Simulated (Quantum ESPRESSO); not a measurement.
# Several settings converged on CuPd (P4mm, 2 atoms in the cell)

```yaml
crystal:
  lattice:
    - [2.96552, 0.00000, 0.00000]
    - [0.00000, 2.96552, 0.00000]
    - [0.00000, 0.00000, 2.96552]
  atoms:
    - { symbol: Cu, position: [0.00000, 0.00000, 0.01686] }
    - { symbol: Pd, position: [0.50000, 0.50000, 0.50000] }
```

Base method: PBEsol, GBRV 1.5 ultrasoft (PBESOL) pseudopotentials (plane waves; Quantum ESPRESSO).

Base settings: ecutwfc = 50 Ry; ecutrho = 400 Ry; occupations = smearing; smearing = gauss; degauss = 0.0073499 Ry; potentials = {Cu: cu_pbesol_v1.2.uspp.F.UPF, Pd: pd_pbesol_v1.4.uspp.F.UPF}; K_POINTS = automatic 7 7 7 0 0 0; conv_thr = 1e-10 Ry.

The count of work is k-points × plane waves × bands × iterations; it is no time. Core times come from one kind of shared machine, to one figure; runs under 30 s give none.

**Shifted k-point meshes**

Only quantities that move along the ladder and can be compared are tabulated.

```csv
K_POINTS,free energy less the last step's (meV/atom),pressure (GPa),largest difference of a force vector from the last step's (eV/Å),count of work / last
automatic 2 2 2 1 1 1,-349.61,-6.17,0.235,0.0015
automatic 4 4 4 1 1 1,-35.94,-1.39,0.009,0.0082
automatic 6 6 6 1 1 1,13.64,-0.52,0.024,0.027
automatic 8 8 8 1 1 1,0.60,-0.63,0.009,0.055
automatic 10 10 10 1 1 1,0.91,-0.67,0.001,0.094
automatic 12 12 12 1 1 1,0.52,-0.61,0.004,0.17
automatic 14 14 14 1 1 1,-0.32,-0.66,0.002,0.27
automatic 22 22 22 1 1 1,0.00,-0.66,0.000,1.0
```

Coarsest K_POINTS that holds the forces within 0.02 eV/Å of the last step, with all finer ones: automatic 8 8 8 1 1 1, at 0.055 of the last step's count of work; the step before is off by 0.024 eV/Å.

Coarsest K_POINTS that holds the pressure within 0.1 GPa of the last step, with all finer ones: automatic 8 8 8 1 1 1, at 0.055 of the last step's count of work; the step before is off by 0.14 GPa.

Coarsest K_POINTS that holds the free energy within 5 meV/atom of the last step, with all finer ones: automatic 8 8 8 1 1 1, at 0.055 of the last step's count of work; the step before is off by 14 meV/atom.

**The width of Fermi-Dirac smearing**

In this ladder: smearing = fd; K_POINTS = automatic 12 12 12 0 0 0.

Narrow widths need finer meshes than wide ones, so the last steps can hold mesh noise.

Only quantities that move along the ladder and can be compared are tabulated; pressure and forces are left out, as mesh noise rules them at narrow widths.

| degauss | free energy less the last step's (meV/atom) | energy extrapolated to zero width less the last step's (meV/atom) | core time / last (rough) |
|---|---|---|---|
| 0.073499 Ry | -1100.12 | -22.30 | 0.4 |
| 0.036749 Ry | -273.56 | 0.99 | 0.7 |
| 0.02205 Ry | -97.28 | -2.54 | 0.5 |
| 0.0147 Ry | -42.83 | -2.23 | 1 |
| 0.0073499 Ry | -9.19 | -0.70 | 0.5 |
| 0.0036749 Ry | 0.00 | 0.00 | 1 |

Widest degauss that holds the energy extrapolated to zero width within 2 meV/atom of the last step, with all finer ones: 0.0073499 Ry; the step before is off by 2.2 meV/atom.

Widest degauss that holds the free energy within 5 meV/atom: not settled: the last two steps still differ by 9.2 meV/atom, over half the tolerance, so the ladder does not show it.

The extrapolation to zero width removes most of the smearing's effect on the energy.

**The mesh under tetrahedron occupations**

In this ladder: occupations = tetrahedra_opt; smearing = default; degauss = default.

Only quantities that move along the ladder and can be compared are tabulated.

| K_POINTS | free energy less the last step's (meV/atom) | pressure (GPa) | largest difference of a force vector from the last step's (eV/Å) | count of work / last | core time / last (rough) |
|---|---|---|---|---|---|
| automatic 5 5 5 0 0 0 | 8.77 | -1.28 | 0.000 | 0.029 | – |
| automatic 6 6 6 0 0 0 | 7.81 | -0.12 | 0.000 | 0.060 | – |
| automatic 7 7 7 0 0 0 | 11.73 | -1.03 | 0.002 | 0.060 | – |
| automatic 9 9 9 0 0 0 | 6.81 | -0.59 | 0.009 | 0.11 | 0.2 |
| automatic 11 11 11 0 0 0 | 4.06 | -0.46 | 0.005 | 0.19 | 0.2 |
| automatic 13 13 13 0 0 0 | 2.01 | -0.52 | 0.004 | 0.29 | 0.4 |
| automatic 17 17 17 0 0 0 | 0.33 | -0.64 | 0.002 | 0.56 | 0.4 |
| automatic 21 21 21 0 0 0 | 0.00 | -0.67 | 0.000 | 1.0 | 1 |

Coarsest K_POINTS that holds the free energy within 1 meV/atom of the last step, with all finer ones: automatic 17 17 17 0 0 0, at about 0.4 of the last step's time; the step before is off by 2.0 meV/atom.

Coarsest K_POINTS that holds the pressure within 0.1 GPa of the last step, with all finer ones: automatic 17 17 17 0 0 0, at about 0.4 of the last step's time; the step before is off by 0.15 GPa.

Two neighbours can agree and both be off: automatic 5 5 5 0 0 0 and automatic 6 6 6 0 0 0 differ by 0.96 meV/atom in the free energy, yet lie about 7.8 meV/atom from the last step.

On the base run: the starting cell comes from a database of computed structures (which also holds hypothetical and non-ambient phases and stackings), without a prior relaxation at this level. Its lattice was rescaled by up to half a per cent. One atom was moved a little off its site on purpose. Spin polarisation is off.

Left out of this page: 2 runs of the series outside the window shown, repeating another row's setting, or not comparable.
